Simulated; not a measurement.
**SiH4 adsorbed on different surfaces**

Computed with PBE-D3(BJ) (plane waves to 420 eV, PAW). Energies are static, against the free molecule and the relaxed surface, one molecule a surface cell, each from one prepared geometry; negative means bound. Cells are small and meshes coarse, so shifts of a tenth of an eV are possible. Spin was allowed only where an open shell was expected (on metallic slabs mostly not); no spin-orbit coupling or Hubbard U.

```json
[
 {"surface": "C(100)-2x1:H with two neighbouring bare sites", "adsorption energy (eV)": "-0.24", "of which D3 dispersion (eV)": "-0.24"},
 {"surface": "wurtzite ZnO(10-10) with three F and three H", "adsorption energy (eV)": "-0.55", "of which D3 dispersion (eV)": "-0.32"},
 {"surface": "MgO(100)", "adsorption energy (eV)": "-0.42", "of which D3 dispersion (eV)": "-0.38"},
 {"surface": "C(100)-2x1", "adsorption energy (eV)": "-0.26", "of which D3 dispersion (eV)": "-0.27"},
 {"surface": "Si(111):F", "adsorption energy (eV)": "-0.15", "of which D3 dispersion (eV)": "-0.15"},
 {"surface": "C(111):H with two OH", "adsorption energy (eV)": "-0.23", "of which D3 dispersion (eV)": "-0.22"}
]
```

Without dispersion (total less D3 part): wurtzite ZnO(10-10) with three F and three H -0.23 eV; MgO(100) -0.04 eV; C(100)-2x1 0.01 eV; C(100)-2x1:H with two neighbouring bare sites 0.00 eV; C(111):H with two OH -0.01 eV; Si(111):F 0.00 eV.

With dispersion included, by what factor does the residence time at 373 K on the strongest binder exceed that on the weakest, for equal prefactors?

Residence times go as exp(-E_ads / kT) with kT = 0.0321 eV, so the ratio is exp((0.55 - 0.15) / 0.0321) = about 10^5.4, for wurtzite ZnO(10-10) with three F and three H over Si(111):F.
